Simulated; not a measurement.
Step 1 of the relaxation of O interstitial in beta Ga2O3, charge −1: positions (Å) and forces (eV/Å). Computed with PBE, PAW (plane waves to 420 eV). 2×2×2 shifted k-points, spin-polarised from a moment of 1 μB. The relaxation began from the geometry relaxed at the charge before, with small random moves. Other starts of this defect can end lower.

```
121
Lattice="12.4550 0.0000 0.0019 0.0000 9.2503 0.0000 -2.7845 0.0000 11.4200" Properties=species:S:1:pos:R:3:forces:R:3 pbc="T T T"
Ga    -0.0624    -0.0074     4.5527   -0.0682   -0.2052    0.1307
Ga     1.3776     1.5141     1.9251    0.2022   -0.5535   -0.0913
Ga     3.2528     0.0178     3.9065    0.4221   -0.4369    0.2797
Ga     4.6033     1.6500     1.1282    0.4580   -0.9180    0.4803
Ga     6.2154     1.5556     4.5530    0.1826   -0.4527    0.2026
Ga     7.6279     0.0240     1.8060    0.2396   -0.1030    0.1645
Ga     9.4870     1.5659     3.8917   -0.1275   -0.0564    0.1369
Ga    10.9243    -0.0376     1.1924   -0.2452   -0.3620   -0.2399
O     -1.0467     1.5457     4.3439    0.0950    0.1244   -0.1345
O      1.8397     0.0279     0.6315    0.1734    0.1185    0.6712
O      1.3207    -0.0342     3.2629   -0.1046    0.1001   -0.1146
O      3.3472     1.4899     2.5305   -0.2246    0.3785    0.0774
O      2.9280     1.5278     5.1330   -0.0373    0.1804   -0.6284
O      5.7215     0.0630     1.4792   -0.2473   -0.0405    0.0185
O      5.2202     0.0003     4.2879   -0.1452    0.1589   -0.1342
O      8.0868     1.5257     0.6237   -0.0876    0.1433   -0.0718
O      7.5648     1.5584     3.2341    0.0299    0.0074   -0.1939
O      9.5706    -0.0255     2.5068    0.1283    0.0695   -0.0944
O      9.1453     0.0142     5.0958    0.0165    0.0129   -0.1820
O     11.8939     1.4092     1.6849    0.1985    0.4290    0.1462
Ga    -1.3213     0.0090    10.2481   -0.3107   -0.0284   -0.3495
Ga     0.2047     1.5315     7.5383   -0.1400   -0.1635   -0.0911
Ga     2.0519    -0.0635     9.5023   -0.1861   -0.4309   -0.5313
Ga     3.4704     1.5348     6.8825    0.2771    0.0299    0.1672
Ga     4.8455     1.5449    10.2383    0.3772    0.0773   -0.0668
Ga     6.4378     0.0208     7.5219    0.1479   -0.0432   -0.0721
Ga     8.2385     1.5669     9.6523    0.0533   -0.1274   -0.0777
Ga     9.6937     0.0229     6.8614   -0.1286   -0.1758    0.1208
O     -2.2589     1.5787     9.9925    0.2095    0.3349    0.0939
O      0.4595    -0.0243     6.3217   -0.0012    0.1122   -0.0018
O      0.0167    -0.0332     8.9202    0.2062    0.1292    0.0144
O      2.0950     1.4350     8.1067   -0.0579    0.0047    0.4479
O      1.9148     1.3231    10.7138   -0.1169    0.8398    0.1275
O      4.5147     0.0041     7.1294   -0.1044   -0.0518    0.0858
O      4.0153    -0.0507     9.8353   -0.4138    0.1176   -0.0395
O      6.7576     1.5504     6.3376   -0.0200    0.0914    0.0787
O      6.2734     1.5566     8.9538   -0.1123    0.0689    0.0623
O      8.3614     0.0342     8.2148    0.0241   -0.0072   -0.0423
O      7.8177    -0.0045    10.7828   -0.0302    0.1030    0.1920
O     10.6929     1.5428     7.1945    0.2160    0.0694    0.0493
Ga    -0.0492     3.0875     4.6333   -0.0897   -0.0806   -0.0286
Ga     1.3871     4.6783     1.9310    0.0745    0.2443   -0.1629
Ga     3.2077     3.0871     3.9631    0.7903   -0.0147    0.3245
Ga     4.6405     4.5031     1.0811    0.1435    1.3026    0.7224
Ga     6.2140     4.6141     4.5605   -0.0082    0.1809    0.0601
Ga     7.7164     3.0828     1.7642    0.1220    0.0127    0.2069
Ga     9.4891     4.6089     3.8983   -0.1643    0.0166    0.0745
Ga    11.2208     3.0831     1.2093   -0.6145    0.0271   -0.1228
O     -1.0452     4.6250     4.3413    0.0791   -0.1417   -0.1335
O      1.0053     3.0907     0.8299    1.1164    0.0674    0.4589
O      1.3493     3.0764     3.3475   -0.5935    0.0750    0.0638
O      3.3561     4.6342     2.5073   -0.2372   -0.1525    0.0034
O      2.9697     4.6718     5.1105   -0.2114   -0.4844   -0.4392
O      5.7548     3.0820     1.4930    0.6085   -0.1553    0.0416
O      5.2334     3.0695     4.2628   -0.8336    0.3469   -0.1603
O      8.0794     4.6398     0.6185   -0.1520   -0.0763    0.0314
O      7.5644     4.6105     3.2389    0.0056   -0.0174   -0.2059
O      9.6805     3.0870     2.4889    0.0551   -0.0164   -0.0857
O      9.1533     3.0838     5.1190    0.0694    0.0236   -0.1184
O     11.8945     4.7535     1.6866    0.1433   -0.1509    0.1090
Ga    -1.1362     3.1175    10.5130   -0.6144   -0.5899   -1.3729
Ga     0.2111     4.6375     7.5465   -0.1910    0.1653   -0.1720
Ga     1.8452     3.1130     9.9087    0.4691   -0.6861   -1.3715
Ga     3.4735     4.6270     6.8751    0.1583    0.0787    0.2490
Ga     4.8434     4.6244    10.2316    0.2432    0.0789   -0.0571
Ga     6.4114     3.0886     7.5467    0.0570   -0.1268   -0.1029
Ga     8.2376     4.5980     9.6615   -0.0835    0.1079   -0.1667
Ga     9.7047     3.0798     6.8995   -0.0159    0.1682    0.0455
O     -2.2605     4.5808     9.9932    0.1730    0.1304    0.0432
O      0.5019     3.0843     6.3797    0.1070    0.0260    0.1134
O      0.0828     3.0834     8.9661    0.1263    0.0242    0.6071
O      2.0971     4.7345     8.1162    0.0893   -0.1055    0.0674
O      1.9188     4.8094    10.6698   -0.0151    0.3691    0.4434
O      4.4707     3.0820     7.1654   -0.0959    0.0096   -0.0378
O      3.8729     3.0838     9.8975   -0.3217   -0.0764    0.0834
O      6.7585     4.6106     6.3441   -0.0398    0.0145   -0.0233
O      6.2682     4.6097     8.9526   -0.0491   -0.0379    0.0699
O      8.3493     3.0884     8.2265    0.0161   -0.0060    0.0266
O      7.8736     3.0817    10.8421    0.0353    0.0122    0.2454
O     10.7021     4.6283     7.1958    0.0318   -0.1977    0.0216
Ga    -0.0624     6.1744     4.5509   -0.0416    0.2065    0.1963
Ga     1.4950     7.7128     1.7924    0.0308    0.1594   -0.1512
Ga     3.2579     6.1515     3.8818    0.5828    0.5388    0.2548
Ga     4.8172     7.7109     1.1398   -0.2003    0.2246    0.0471
Ga     6.2066     7.7042     4.5809   -0.0378    0.0434    0.0830
Ga     7.6352     6.1455     1.8120   -0.0316    0.0864    0.0929
Ga     9.4390     7.7138     3.9110   -0.0747   -0.0436    0.1250
Ga    10.9267     6.2144     1.1863   -0.1953    0.1073   -0.0048
O     -1.0626     7.7044     4.2289    0.0758    0.0913   -0.0390
O      1.8384     6.1592     0.6347    0.1821   -0.2653    0.6183
O      1.3239     6.2032     3.2611   -0.0634   -0.1259   -0.1123
O      3.4265     7.7081     2.4745   -0.2211    0.0217   -0.1151
O      2.9676     7.7098     5.0770   -0.0779    0.0067   -0.1921
O      5.6830     6.1347     1.5296    0.2972   -0.5388   -0.2014
O      5.2185     6.1669     4.2820   -0.0967   -0.2240   -0.0464
O      8.0681     7.7094     0.6609   -0.1061   -0.0077   -0.0112
O      7.5186     7.7046     3.2357   -0.0122    0.0516   -0.0843
O      9.5693     6.1965     2.5021    0.1722   -0.0718   -0.0772
O      9.1469     6.1561     5.0953    0.0073   -0.0043   -0.1514
O     11.9917     7.7104     1.4572    0.0876    0.0386    0.1058
Ga    -1.3249     6.1592    10.2562   -0.2582    0.2278   -0.5632
Ga     0.1305     7.7100     7.4949   -0.0652   -0.0465    0.0007
Ga     2.0569     6.2352     9.5041   -0.1104    0.3171   -0.3685
Ga     3.5283     7.7070     6.8361   -0.0120    0.0168   -0.0784
Ga     5.0017     7.7051    10.2544    0.2317    0.0532    0.0648
Ga     6.4359     6.1459     7.5275    0.0755    0.0838   -0.0947
Ga     8.2109     7.7117     9.6128    0.1557   -0.0237   -0.0425
Ga     9.6906     6.1434     6.8637   -0.0561    0.1601    0.1039
O     -2.3268     7.7117     9.9648    0.0640   -0.1071    0.0053
O      0.4597     6.1899     6.3188    0.0403   -0.0814    0.0522
O      0.0222     6.1959     8.9220    0.0483   -0.0839    0.1084
O      2.1273     7.7122     8.1154    0.0665    0.0009    0.1588
O      1.6329     7.7080    10.7331    0.1026    0.0222    0.0527
O      4.5083     6.1632     7.1282    0.0227   -0.0106    0.0961
O      4.0110     6.2281     9.8336   -0.2429   -0.2039    0.0347
O      6.7799     7.7066     6.3500   -0.0540   -0.0086    0.0155
O      6.3380     7.7094     8.9201   -0.2369    0.0044    0.0664
O      8.3579     6.1375     8.2147    0.0528   -0.0405    0.0224
O      7.8176     6.1654    10.7867   -0.0120   -0.0460    0.0128
O     10.6460     7.7091     7.1718    0.0304   -0.0175   -0.0299
O      3.4272     3.0723     0.2476   -1.2506   -0.4217    0.1039
```

The cell's energy here lies 1.31 eV above the relaxed end, reached after 14 steps.
